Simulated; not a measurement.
Symmetric slabs, relaxed from ideal cuts in 1x1 cells, of rutile IrO2: work function (eV) by functional, in the program (plane waves, PAW). All structures are PBE's; the other columns are single points with references at the same level. No spin-orbit coupling, Hubbard U or dispersion.

| system | PBE | LDA | PBEsol | RPBE | r2SCAN |
|---|---|---|---|---|---|
| rutile IrO2 (110) (cut with O on top), ideal cut with outer spacing 1.23 Å | 6.00 | 6.41 | 6.08 | 5.84 | 6.16 |
| rutile IrO2 (001) (cut with Ir + 2 O on top), ideal cut with outer spacing 1.59 Å | 5.00 | 5.42 | 5.08 | 4.82 | 5.05 |
| rutile IrO2 (100) (cut with O on top), ideal cut with outer spacing 0.87 Å | 6.08 | 6.46 | 6.15 | 5.94 | 6.24 |
| rutile IrO2 (101) (cut with 2 O on top), ideal cut with outer spacing 0.80 Å | 5.29 | 5.71 | 5.38 | 5.13 | 5.41 |

The rows are four faces of one oxide, so the shifts needn't hold for other oxides. Mean shift from PBE over these rows: LDA 0.41 eV (from 0.38 to 0.42, 4 rows); PBEsol 0.08 eV (from 0.07 to 0.09, 4 rows); RPBE -0.16 eV (from -0.17 to -0.15, 4 rows); r2SCAN 0.12 eV (from 0.05 to 0.16, 4 rows).

The program is a code for electronic structure.
